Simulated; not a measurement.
System: tetragonal perovskite PbTiO3. Method: LDA (PAW).

Numerical settings: plane-wave cutoff 520 eV, 10×10×8 k mesh (along the axes of the cell as run), Fermi–Dirac smearing 0.01 eV, no spin polarisation, scalar-relativistic PAW data made under PBE.

The cell is scaled about its equilibrium volume:

Shape and atoms are relaxed at each volume.

| V (Å³/atom) | P (GPa) | direct gap at Γ (eV) | smallest gap on the k mesh (eV) | c (Å) |
|---|---|---|---|---|
| 11.568 | 5.29 | 3.031 | 1.487 | 3.928 |
| 11.809 | 2.23 | 3.113 | 1.524 | 3.984 |
| 12.050 | -0.01 | 3.133 | 1.561 | 4.055 |
| 12.291 | -1.43 | 3.149 | 1.598 | 4.146 |
| 12.532 | -2.08 | 3.166 | 1.633 | 4.261 |

The fundamental gap (1.56 eV at the equilibrium volume, with added k points) lies elsewhere than Γ–Γ.

Note: the bulk modulus comes from volumes at which shape and atoms were relaxed.

Spin–orbit coupling is not included; with these elements it can move the gap by several tenths of an eV or more.

The program is an electronic-structure code.
